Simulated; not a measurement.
A 216-atom cell of Te on the Si site + Te on the Si site + Te on the Si site + Te on the Si site in silicon, charge 0, off equilibrium (a step of a relaxation). Level of theory: PBE, PAW (plane waves to 420 eV). Γ-point k-points, no spin polarisation. The relaxation began from host sites, with small random moves.

```
216
Lattice="16.410 0.000 0.000 0.000 16.410 0.000 0.000 0.000 16.410" Properties=species:S:1:pos:R:3 pbc="T T T"
Si     0.001     0.002     0.000
Si     0.001     2.736     2.735
Si     1.371     1.368     1.369
Si     1.369     4.101     4.104
Si     2.739    -0.002     2.738
Si     2.736     2.738    -0.004
Si     4.105     1.363     4.107
Si     4.106     4.104     1.364
Si     0.003     0.003     5.468
Si     0.010     2.729     8.204
Si     1.370     1.364     6.838
Si     1.368     4.095     9.570
Si     2.738     0.001     8.206
Si     2.733     2.732     5.468
Si     4.099     1.371     9.570
Si     4.099     4.098     6.839
Si     0.003     0.005    10.941
Si     0.005     2.733    13.675
Si     1.369     1.369    12.304
Si     1.371     4.107    15.039
Si     2.731     0.006    13.680
Si     2.736     2.736    10.937
Si     4.106     1.372    15.040
Si     4.106     4.111    12.303
Si     0.005     5.470    -0.001
Si     0.005     8.204     2.728
Si     1.370     6.838     1.366
Si     1.364     9.571     4.092
Si     2.730     5.467     2.730
Si     2.729     8.205     0.006
Si     4.095     6.833     4.094
Si     4.090     9.572     1.372
Si     0.001     5.471     5.471
Si     0.013     8.204     8.200
Si     1.367     6.836     6.834
Si     1.367     9.576     9.572
Si     2.726     5.462     8.199
Si     2.720     8.198     5.455
Si     4.075     6.827     9.578
Si     4.068     9.577     6.820
Si     0.013     5.460    10.945
Si     0.009     8.199    13.686
Si     1.371     6.839    12.307
Si     1.363     9.572    15.052
Si     2.742     5.480    13.670
Si     2.728     8.210    10.940
Si     4.102     6.844    15.046
Si     4.069     9.575    12.327
Si     0.001    10.939     0.006
Si     0.003    13.675     2.734
Si     1.365    12.306     1.370
Si     1.371    15.040     4.104
Si     2.730    10.938     2.731
Si     2.728    13.678     0.007
Si     4.098    12.301     4.103
Si     4.106    15.041     1.373
Si     0.012    10.946     5.456
Si     0.013    13.685     8.201
Si     1.369    12.308     6.834
Si     1.367    15.054     9.576
Si     2.725    10.943     8.203
Si     2.739    13.671     5.476
Si     4.064    12.326     9.568
Si     4.104    15.041     6.840
Si     0.005    10.941    10.941
Si    -0.006    13.673    13.677
Si     1.360    12.309    12.311
Si     1.366    15.043    15.043
Si     2.717    10.949    13.689
Si     2.717    13.691    10.951
Si     4.094    12.311    15.052
Si     4.095    15.053    12.309
Si     5.468     0.005     0.008
Si     5.466     2.733     2.732
Si     6.840     1.369     1.369
Si     6.838     4.096     4.093
Si     8.205    -0.003     2.737
Si     8.209     2.734     0.005
Si     9.573     1.359     4.096
Si     9.574     4.091     1.372
Si     5.476    -0.007     5.475
Si     5.466     2.727     8.199
Si     6.840     1.362     6.836
Si     6.829     4.083     9.575
Si     8.208     0.013     8.208
Si     8.201     2.718     5.452
Si     9.576     1.369     9.573
Si     9.583     4.067     6.815
Si     5.459     0.017    10.949
Si     5.473     2.747    13.671
Si     6.836     1.377    12.312
Si     6.845     4.105    15.041
Si     8.196     0.024    13.693
Si     8.205     2.728    10.940
Si     9.576     1.373    15.052
Si     9.570     4.083    12.314
Si     5.473     5.472    -0.006
Si     5.454     8.197     2.719
Si     6.836     6.837     1.364
Si     6.821     9.575     4.070
Si     8.197     5.457     2.718
Si     8.203     8.207     0.010
Si     9.578     6.819     4.067
Si     9.573     9.569     1.367
Si     5.455     5.452     5.453
Si     5.387     8.148     8.135
Si     6.820     6.812     6.819
Si     6.483     9.615     9.553
Si     8.160     5.390     8.132
Si     8.144     8.140     5.384
Si     9.610     6.524     9.535
Si     9.563     9.592     6.481
Si     5.463     5.468    10.919
Si     5.449     8.240    13.696
Si     6.743     6.775    12.409
Si     6.814     9.570    15.081
Si     8.232     5.469    13.680
Te     8.302     8.251    10.902
Si     9.566     6.824    15.074
Si     9.559     9.577    12.697
Si     5.451    10.947     0.019
Si     5.471    13.667     2.744
Si     6.833    12.307     1.372
Si     6.841    15.037     4.106
Si     8.203    10.934     2.722
Si     8.197    13.693     0.020
Si     9.563    12.320     4.069
Si     9.574    15.055     1.368
Si     5.456    10.910     5.456
Si     5.458    13.686     8.235
Si     6.745    12.371     6.765
Si     6.825    15.076     9.569
Te     8.294    10.886     8.260
Si     8.230    13.678     5.466
Si     9.614    12.658     9.619
Si     9.567    15.069     6.830
Si     5.375    11.019    11.008
Si     5.451    13.699    13.697
Si     6.811    12.336    12.335
Si     6.839    15.054    15.055
Si     8.129    11.012    13.775
Si     8.149    13.767    11.019
Si     9.575    12.328    15.086
Si     9.578    15.082    12.336
Si    10.942     0.005     0.003
Si    10.942     2.723     2.731
Si    12.307     1.364     1.369
Si    12.314     4.090     4.088
Si    13.676    -0.001     2.732
Si    13.675     2.731     0.005
Si    15.042     1.367     4.103
Si    15.043     4.105     1.366
Si    10.947     0.009     5.462
Si    10.947     2.724     8.203
Si    12.311     1.366     6.834
Si    12.330     4.074     9.565
Si    13.689     0.017     8.198
Si    13.674     2.735     5.471
Si    15.054     1.369     9.572
Si    15.050     4.093     6.834
Si    10.940     0.015    10.945
Si    10.946     2.727    13.683
Si    12.315     1.370    12.310
Si    12.308     4.098    15.050
Si    13.675    -0.002    13.676
Si    13.694     2.720    10.945
Si    15.041     1.368    15.042
Si    15.052     4.098    12.308
Si    10.948     5.459     0.017
Si    10.942     8.201     2.721
Si    12.313     6.836     1.369
Si    12.326     9.564     4.071
Si    13.676     5.472     2.734
Si    13.689     8.201     0.011
Si    15.055     6.834     4.089
Si    15.051     9.570     1.366
Si    10.921     5.439     5.433
Te    10.957     8.155     8.156
Si    12.447     6.693     6.692
Si    12.618     9.548     9.565
Si    13.704     5.448     8.225
Si    13.707     8.223     5.439
Si    15.074     6.827     9.565
Si    15.074     9.566     6.818
Si    11.009     5.398    10.988
Si    11.004     8.134    13.765
Si    12.326     6.815    12.327
Si    12.322     9.579    15.074
Si    13.690     5.455    13.691
Si    13.754     8.139    11.001
Si    15.047     6.839    15.048
Si    15.069     9.580    12.320
Si    10.942    10.944     0.014
Si    10.944    13.686     2.724
Si    12.309    12.310     1.369
Si    12.307    15.048     4.099
Si    13.688    10.943     2.724
Si    13.671    13.670    -0.003
Si    15.049    12.307     4.095
Si    15.042    15.041     1.366
Si    11.008    11.010     5.375
Si    11.014    13.757     8.151
Si    12.330    12.323     6.820
Si    12.324    15.078     9.582
Si    13.750    10.990     8.149
Si    13.694    13.690     5.455
Si    15.069    12.316     9.577
Si    15.050    15.050     6.839
Te    10.931    10.926    10.913
Si    10.909    13.698    13.708
Si    12.402    12.423    12.422
Si    12.306    15.046    15.052
Si    13.690    10.919    13.692
Si    13.691    13.689    10.919
Si    15.043    12.307    15.047
Si    15.044    15.045    12.306
```

Task: Which atoms (counted from 1) feel the largest forces, and how much energy is released by the end of this relaxation?

Result: 
```json
[
 {"atom": "Si111", "Fx": "-0.08", "Fy": "-1.39", "Fz": "0.09", "size (eV/Å)": "1.39"},
 {"atom": "Si135", "Fx": "-0.12", "Fy": "1.25", "Fz": "-0.05", "size (eV/Å)": "1.26"},
 {"atom": "Si180", "Fx": "1.24", "Fy": "-0.05", "Fz": "-0.10", "size (eV/Å)": "1.24"},
 {"atom": "Si112", "Fx": "0.05", "Fy": "-0.23", "Fz": "-1.22", "size (eV/Å)": "1.24"},
 {"atom": "Si108", "Fx": "-0.99", "Fy": "-0.24", "Fz": "0.10", "size (eV/Å)": "1.02"},
 {"atom": "Si120", "Fx": "0.11", "Fy": "0.02", "Fz": "0.95", "size (eV/Å)": "0.95"}
]
```
Relaxation lowers the energy by 0.76 eV.
